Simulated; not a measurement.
# TiPbO3: pressure series

Base system: TiPbO$_{3}$ in the cubic perovskite structure (space group Pm-3m, No. 221).

```yaml
crystal:
  lattice:
    - [3.93504, 0.00000, 0.00000]
    - [0.00000, 3.93504, 0.00000]
    - [0.00000, 0.00000, 3.93504]
  atoms:
    - { symbol: Pb, position: [0.00000, 0.00000, 0.00000] }
    - { symbol: Ti, position: [0.50000, 0.50000, 0.50000] }
    - { symbol: O, position: [0.00000, 0.50000, 0.50000] }
    - { symbol: O, position: [0.50000, 0.50000, 0.00000] }
    - { symbol: O, position: [0.50000, 0.00000, 0.50000] }
```

Cell and atoms are relaxed at each pressure.

Computed with r2SCAN (plane waves to 500 eV, PAW, spin-orbit coupling left out).

Candidates:
(a) 30 GPa
(b) 45 GPa
(c) −2 GPa
(d) 4.2 GPa
(e) 9 GPa

For the base:

The band gap comes out as 1.92 eV.

**Question.** Order them by band gap, lowest first.

**Answer.** (b) 45 GPa (1.57 eV), (a) 30 GPa (1.70 eV), (e) 9 GPa (1.86 eV), (d) 4.2 GPa (1.89 eV), (c) −2 GPa (1.93 eV)

Spin-orbit coupling is missing from the scalar runs, and it is large for Pb. At ambient conditions the real material is tetragonal and ferroelectric; here symmetry holds the cell cubic at every pressure, and no symmetry-breaking start was tried. Run without spin polarisation: TiPbO3.

The program is a first-principles code.
